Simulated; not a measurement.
**Sensitivity of a calculation on NaCaYCdF8 (P1, 12 atoms in the cell) to its settings**

```
CELL_PARAMETERS angstrom
     -2.75274     2.75274     5.46675
      2.75274    -2.75274     5.46675
      2.75274     2.75274    -5.46675
ATOMIC_POSITIONS crystal
  Na 0.99846 0.99270 0.98597
  Ca 0.75945 0.25829 0.51454
  Y  0.49050 0.50845 0.00935
  Cd 0.24997 0.73438 0.48289
  F  0.86743 0.39587 0.01558
  F  0.61785 0.61486 0.47981
  F  0.38972 0.86494 0.00180
  F  0.13124 0.12955 0.51144
  F  0.86864 0.86689 0.47909
  F  0.60249 0.13817 0.00337
  F  0.38894 0.40114 0.52813
  F  0.13531 0.59476 0.98803
```

Base run A: HSE06, default PAW files made with PBE, self-consistent single point.

Its settings: basis.ecutwfc = 420 eV; kpoints.mp_grid.grid = 2 2 3; hamiltonian.xc = hse06; hamiltonian.pseudopotentials = {kind: paw} (the program's default PAW files); scf.occupations.method = gaussian; scf.occupations.width = 0.02 eV.

The starting cell comes from a database of computed structures (which also holds hypothetical and non-ambient phases and stackings), without a prior relaxation at this level. Its atoms were displaced at random from the sites of space group no. 119. In the base run, forces exceed 1 eV/Å. The program's pressure includes its estimate of the finite-basis (Pulay) stress.

ΔF is the free energy per atom less that of run A. A dash stands where there is no value to compare (another energy zero or no entropy term, no result, no spin, no clean gap, or a mesh too coarse for one). Absolute energies have different zeros for different potentials, functionals, Hubbard and dispersion terms and are not compared across them.

Runs D sample the zone with one or two k-points, far too few for so small a cell.

Run A gave: pressure (GPa) -1.91; largest force (eV/Å) 1.397; gap on the mesh (eV) 7.209; k-points 8.

Runs:
- B: hamiltonian.xc: hse06 → pbesol [PBEsol]
- C: hamiltonian.xc: hse06 → pbe0 [PBE0]
- D: kpoints.mp_grid.grid: 2 2 3 → 1 1 2
- E: kpoints.mp_grid.grid: 2 2 3 → 2 2 2
- F: kpoints.mp_grid.grid: 2 2 3 → 3 3 3; kpoints.mp_grid.shift: default → 0.5 0.5 0.5
- G: scf.convergence.dr2_threshold: default (1e-07 eV) → 1e-05 eV
- H: scf.exx.singularity: default → none
- I: scf.mixing.preconditioner: default (the program chose none) → kerker; scf.mixing.q_tf: default → 0.5

Q: What does run F change against A?

A: The free energy hardly moves (within 1 meV/atom), the pressure stays at -1.91 GPa, the largest force stays at 1.397 eV/Å and the gap on the mesh goes from 7.209 to 7.373 eV. The shifted mesh leaves out Γ, which run A's mesh holds, so the wider gap reflects which k-points are sampled and isn't a better converged band gap.

Q: What does run E change against A?

A: The free energy hardly moves (within 1 meV/atom), the pressure moves little (-1.91 to -1.89 GPa), the largest force stays at 1.397 eV/Å and the gap on the mesh goes from 7.209 to 7.175 eV.

Q: What does run C change against A?

A: The pressure goes from -1.91 to -2.04 GPa, the largest force hardly changes (1.397 to 1.406 eV/Å) and the gap on the mesh goes from 7.209 to 7.978 eV.

| run | ΔF (meV/atom) | pressure (GPa) | largest force (eV/Å) | gap on the mesh (eV) | k-points |
|---|---|---|---|---|---|
| A | 0.00 | -1.91 | 1.397 | 7.209 | 8 |
| B | – | -3.39 | 1.314 | 4.940 | 8 |
| C | – | -2.04 | 1.406 | 7.978 | 8 |
| D | 8.1 | -1.88 | 1.388 | 7.243 | 2 |
| E | 0.76 | -1.89 | 1.397 | 7.175 | 8 |
| F | -0.06 | -1.91 | 1.397 | 7.373 | 14 |
| G | 0.00 | -1.91 | 1.397 | 7.209 | 8 |
| H | – | -1.98 | 1.397 | 7.209 | 8 |
| I | 0.00 | -1.91 | 1.397 | 7.209 | 8 |

Keys are those of the program.
